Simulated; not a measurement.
**Pressure series in Mg3Sb2**

Consider Mg₃Sb₂ (space group P-3m1, No. 164; a = 4.5669 Å, c = 7.2470 Å).

Cell and atoms are relaxed at each pressure.

Method: r2SCAN (PAW; 500 eV plane waves; no SOC).

```tsv
pressure (GPa)	volume per atom (Å³/atom)
-2	27.480
-1	26.792
0	26.180
1.8	25.248
4.2	?
18	20.611
30	18.805
45	17.254
60	16.124
```

Problem. Fit the third-order Birch–Murnaghan form P(V) = (3B₀/2)[(V₀/V)^(7/3) − (V₀/V)^(5/3)]·[1 + (3/4)(B₀′ − 4)((V₀/V)^(2/3) − 1)] (squares taken in P) to the rows shown and predict the withheld row.

Solution. Least squares on the printed values gives V₀ = 26.188 Å³/atom, B₀ = 46.4 GPa, B₀′ = 4.0; this predicts 24.236 Å³/atom, and the run gives 24.224 Å³/atom, 0.012 lower.

Load acts through the strain it causes; cell and atoms are relaxed under it. Whether these cells are dynamically stable was not tested. Competing high-pressure phases were not computed. The final runs are not spin-polarised.
